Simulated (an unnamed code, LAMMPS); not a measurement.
**Dilute random carbon in silicon, 4x4x4 cubic cells**

Cell 21.79 × 21.79 × 21.79 Å, Si507C5, 512 atoms. Prepared with Erhart-Albe potential (SiC_Erhart-Albe.tersoff) (LAMMPS): minimisation. 

That structure was relaxed on with PBE, support functions at accuracy medium on the grid of 420 eV (unnamed code). Basis: localised support functions (accuracy medium) on a full density matrix. k-points: zone centre alone; occupations: Fermi-Dirac, 0.020 eV; spin polarisation not allowed. Scalar-relativistic, no spin-orbit coupling.

Q: What does DFT change in the classical structure?

A: The energy falls by 0.7 meV an atom over 3 steps; atoms move by 0.018 Å root mean square, 0.05 Å at most.
| quantity | classical minimum | after DFT steps |
|---|---|---|
| 4-fold atoms (%) | 100.0 | 100.0 |
| spread of bond angles (°) | 2.1 | 2.0 |
| energy over the crystal(s), each by its own level (eV/atom) | 0.000 | 0.012 |
